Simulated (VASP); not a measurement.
HfS2: stress against strain

HfS2 (1T layered, P-3m1, 21.963 Å³/atom and stress up to 0.11 GPa in the relaxed cell, c along z) under an equal strain ε along x and y, with z held. PBEsol in VASP (plane waves, PAW), 480 eV, 10×10×6 Γ-centred mesh, Gaussian smearing 0.05 eV; ions are relaxed, or left where forces stay under 0.02 eV/Å, within the symmetry of each cell. Stress is positive for a compressed cell.

Here s stands for strain and y for stress xx.

```csv
strain (%),stress xx (GPa)
-1.50,2.58
-1.00,1.65
-0.50,0.76
0.00,-0.06
0.50,-0.92
1.00,-1.71
1.50,-2.46
3.00,?
```

Fit y of the 7 rows that show it with a straight line. Means: s 0, y -0.023. About the means, the sum of products is -11.760 and the sum of squares of s is 7.0000; the slope is their ratio. Least squares gives y = -0.023 - 1.6800·s. Residuals (row less fit): 0.083, -0.007, -0.057, -0.037, -0.057, -0.007, 0.083; standard error 0.066 (degrees of freedom: 5). The slope gives the elastic constants C11 + C12 = 168 ± 2 GPa (± standard error of the fit, which holds the terms cut off).

**Question.** Estimate the missing y (s = 3.00); what did the run itself give?

**Answer.** y = -0.023 - 1.6800 × 3.0 = -5.063 GPa. The calculation gives -4.54 GPa, 0.523 GPa above the prediction (7.3 % of the range of y in the table). The row lies outside the fitted rows, so this is an extrapolation. From the scatter of the fitted rows alone, a prediction at this place has a standard error of 0.103 GPa, so the miss is 5.1 times that.

A polynomial of degree 2 through the 11 other runs of the series gives -4.47 there, so most of the miss is curvature that the fit leaves out. For HfS2: without a dispersion term in the relaxation, distances and binding between the weakly bound layers, chains or molecules are unreliable, and so is what depends on them. Rows are the converged runs of the series near zero and its far end, less any whose ions stayed unrelaxed beside relaxed ones; series whose fitted rows scatter by over a few per cent of the range, as at a crossing or softening among them, aren't shown in this form. Most that stay on the fit to the last digits aren't either.
